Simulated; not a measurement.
The parent structure is PtSe2 in the CdI2 type structure (space group P-3m1, No. 164; a = 3.7385 Å, c = 4.6350 Å; layered; relaxed with 0.1 eV smearing). Axes: x lies along a and z along c of the hexagonal cell.

Method: PBEsol-D3(BJ)/PAW, spin-orbit coupling left out.

Strains are applied to the cell and any free atomic positions relax; under biaxial strain the out-of-plane vector relaxes too.

One change was made to it. Results:

The pressure (mean of the normal stresses, compression positive) goes from zero to 3.7 GPa; the band gap remains zero.

Q: Which change produced these results?
A. biaxial strain −2.50 %, plane normal [001], relaxed out of plane
B. biaxial strain −0.50 %, plane normal [001], relaxed out of plane
C. biaxial strain −3.00 %, plane normal [001], relaxed out of plane

A: A, biaxial strain −2.50 %, plane normal [001], relaxed out of plane. For comparison, the pressure in the other runs: biaxial strain −0.50 %, plane normal [001], relaxed out of plane gives 0.7 GPa; biaxial strain −3.00 %, plane normal [001], relaxed out of plane gives 4.4 GPa.

Whether these cells are dynamically stable was not tested. All final runs are without spin polarisation.
